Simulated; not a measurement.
This concerns the energy of one form of TaNO over another. The value is E(A) − E(B), in meV per atom.

A: TaNO (Pca2₁), 12 atoms in the cell; this is a structure built by hand that this text hasn't matched to a measured one, k-point mesh 8×8×8 on the run's own vectors.
```yaml
crystal:
  lattice:
    - [0.00000, 4.90313, 0.00000]
    - [0.00000, 0.00000, 5.03076]
    - [5.15621, 0.00000, 0.00000]
  atoms:
    - { symbol: Ta, position: [0.28436, 0.25024, 0.02835] }
    - { symbol: Ta, position: [0.71564, 0.75024, 0.97165] }
    - { symbol: Ta, position: [0.28436, 0.75024, 0.47165] }
    - { symbol: Ta, position: [0.71564, 0.25024, 0.52835] }
    - { symbol: O, position: [0.06573, 0.36738, 0.37161] }
    - { symbol: O, position: [0.93427, 0.86738, 0.62839] }
    - { symbol: O, position: [0.06573, 0.86738, 0.12839] }
    - { symbol: O, position: [0.93427, 0.36738, 0.87161] }
    - { symbol: N, position: [0.45982, 0.49538, 0.73263] }
    - { symbol: N, position: [0.54018, 0.99538, 0.26737] }
    - { symbol: N, position: [0.45982, 0.99538, 0.76737] }
    - { symbol: N, position: [0.54018, 0.49538, 0.23263] }
```

B: TaNO (Pca2₁), 12 atoms in the cell; this is a structure built by hand that this text hasn't matched to a measured one, k-point mesh 8×8×8 on the run's own vectors.
```
TaNO
1.0
    0.00000     4.79475     0.00000
    0.00000     0.00000     5.10351
    5.81348     0.00000     0.00000
Ta N O
4 4 4
Direct
  0.23023   0.21203   0.06918
  0.76977   0.71203   0.93082
  0.23023   0.71203   0.43082
  0.76977   0.21203   0.56918
  0.03059   0.37105   0.36082
  0.96941   0.87105   0.63918
  0.03059   0.87105   0.13918
  0.96941   0.37105   0.86082
  0.51534   0.52992   0.62331
  0.48466   0.02992   0.37669
  0.51534   0.02992   0.87669
  0.48466   0.52992   0.12331
```

Computed with an electronic-structure code (plane waves, PAW), the program's default PAW set, cutoff 420 eV, 500 eV for r2SCAN. The structures are at rest with PBE; other levels are single points on them. HSE06 runs on coarser k-point meshes, mended by the PBE difference between the two meshes. Neutral cells; Fermi-Dirac smearing of at most 0.05 eV in the solids, energies taken to zero width. The lattices are those relaxed with PBE, so at other levels the solids can be strained, which adds to the spread. A dispersion term (D3(BJ), or D4 for r2SCAN) was computed beside these levels and is taken off wherever the name lacks it. Static lattices, no vibrational contributions. No structure search was made; lower ones may exist. Spin-orbit coupling is left out.

Problem. Give the value at the level r2SCAN.

Solution. -41 meV/atom for A less B, so TaNO (Pca2₁) (A) lies lower.

Problem. What do the other levels give, and how wide is the spread?

Solution. 
```csv
Functional,value (meV/atom),less r2SCAN
PBE,-29,12
HSE06,-49,-8
```

The levels shown span 20 meV/atom, from HSE06 (-49) to PBE (-29).

The program is a code for electronic structure.
